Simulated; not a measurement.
## GaP: energy against volume

GaP (zinc blende, F-43m, 20.108 Å³/atom at rest, cube axes along x, y and z) under an equal strain ε along all three axes. PBEsol in a plane-wave DFT program (PAW, default set), 420 eV, 11×11×11 Γ-centred mesh, Fermi-Dirac smearing 0.05 eV; ions are relaxed within the symmetry of each cell.

Here V stands for volume and E for E less E0.

| volume (Å³/atom) | E less E0 (meV/atom) | pressure (GPa) |
|---|---|---|
| 18.925 | 20.56 | 5.89 |
| 19.216 | 11.36 | 4.26 |
| 19.510 | 4.96 | 2.74 |
| 19.807 | 1.22 | 1.32 |
| 20.108 | 0.00 | 0.00 |
| 20.411 | 1.18 | -1.23 |
| 20.717 | 4.64 | -2.37 |
| 21.026 | 10.25 | -3.43 |
| 21.338 | 17.92 | -4.42 |
| 21.972 | ? | ? |

Question: Fit E against V with the third-order Birch-Murnaghan form, a cubic in V^(-2/3), and predict the withheld value at V = 21.972.

Answer: With u = V^(-2/3) - 0.135, the rows have u = 0.005813, 0.004388, 0.002984, 0.001601, 0.000234, -0.001107, -0.002429, -0.003731, -0.005014. Least squares gives E = 0.035 - 312.1·u + 654627·u² + 1104212·u³. Residuals (row less fit): 0.002, -0.003, -0.002, 0.002, 0.002, -0.001, 0.000, -0.005, 0.002; standard error 0.003 (degrees of freedom: 5). Its minimum lies at u = 0.000238, so V0 = (0.135238)^(-3/2) = 20.11. There d²E/du² = 1311000 and d³E/du³ = 6625000, so B0 = (4/9) × 20.11^(-7/3) × 1311000 × 0.160218 = 84.9 GPa (the last factor turns the table's units into GPa). At the withheld row, u = -0.007526, so E = 0.035 - 312.1 × (-0.007526) + 654627 × (-0.007526)² + 1104212 × (-0.007526)³ = 38.992 meV/atom. The calculation gives 38.95 meV/atom, 0.042 meV/atom below the prediction (0.1 % of the calculated value). The row lies outside the fitted rows, so this is an extrapolation. The fitted rows scatter only by rounding.

Other structures, which can take over under pressure, weren't tried. Rows are the converged runs of the series near zero and its far end; series whose fitted rows scatter by over a few per cent of the range, as at a crossing or softening among them, aren't shown in this form.
